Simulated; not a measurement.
CaO under load (space group Fm-3m), PBE, rigid bands. Condition of this run: hydrostatic pressure of 8.8 GPa (compression positive) (the target of the relaxation). Band gap 3.61 eV, N_c = 3.68e19 cm⁻³ and N_v = 1.48e20 cm⁻³ at 300 K, conductivity masses of 0.544 mₑ (electrons) and 1.26 mₑ (holes). Take k_BT = 0.02585 eV.

### Question
What thermal injection velocity √(2k_BT/πm) limits a ballistic channel?

### Answer
7.29e6 cm/s for electrons and 4.79e6 cm/s for holes, a ratio of √(m_h/m_e) = 1.52, for dilute carriers.

### Question
Find the intrinsic carrier density and the intrinsic Fermi level.

### Answer
n_i = √(N_c N_v) exp(−E_g/2k_BT) = 7.38e19 × exp(−69.82) = 3.5e-11 cm⁻³. The level lies (k_BT/2) ln(N_v/N_c) = 18 meV from mid-gap (positive towards the conduction band). Each 0.1 eV added to the gap lowers n_i by a factor of 6.9. PBE puts the gap of CaO far too low, so the true intrinsic density is many orders of magnitude smaller than this estimate.

### Question
A film of it is 8 nm thick. Estimate the confinement energies in an infinite well.

### Answer
ħ²π²/(2m t²) = 0.376 eV·nm²/(m/mₑ × t²) gives 10.8 meV for electrons and 4.66 meV for holes, so the gap would widen to about 3.63 eV. Finite barriers and nonparabolic bands lower this, and with several valleys or bands the heaviest mass along the normal sets the lowest level, not this average.

Rigid bands with the computed gap; masses take one relaxation time for all states. Spin-orbit coupling is left out; where it splits the top of the valence band, N_v and the p-type Seebeck coefficient come out somewhat high without it. Geometry: cell and atoms relaxed with PBEsol.
